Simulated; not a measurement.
Base system: Cu2SiSe3 (space group Cc, No. 9; a = 6.633 Å, b = 11.627 Å, c = 6.658 Å, α = γ = 90.00°, β = 108.74°; a cell from a computed database, its experimental status unchecked).

All numbers come from PBEsol, spin-orbit coupling left out.

Base values:

The pressure is 0.00 GPa.

It is then changed as follows: an isotropic linear strain of −0.87 %; the atoms relax in the strained cell.

Q: Predict the new energy relative to the base.

A: The energy grows by 3.4 meV/atom.

Q: How does this affect the pressure?

A: The pressure (mean of the normal stresses, compression positive) goes from zero to 2.10 GPa.

Q: Predict the new largest internal atomic displacement.

A: The largest internal atomic displacement comes out as 0.013 Å.

No phonon test of stability was made. The final runs are not spin-polarised.
